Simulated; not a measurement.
# MgSe (F-43m, No. 216; start mp-13031; another space group than a measured phase of this formula): smallest direct gap on the k points sampled by level of theory

No measured value is used here.

Q: Put these levels in order of the smallest direct gap on the k points sampled that they give for MgSe (F-43m, No. 216; start mp-13031; another space group than a measured phase of this formula), smallest first: HSE06+SOC, r²SCAN+SOC, r²SCAN0.

A: r²SCAN+SOC (3.24 eV), HSE06+SOC (3.51 eV), r²SCAN0 (4.69 eV)

Computed values are for a static lattice. Spin–orbit coupling is included only where a level's name says +SOC; with heavier elements it mostly lowers gaps and can invert bands.  Values are at the PBEsol cell. Cutoffs and k meshes differ between the levels. The program's density-functional and Hartree–Fock values are scalar-relativistic unless marked +SOC, with PAW data made under PBE.

A start named mp-… is a Materials Project structure, which can be a computed phase never made.
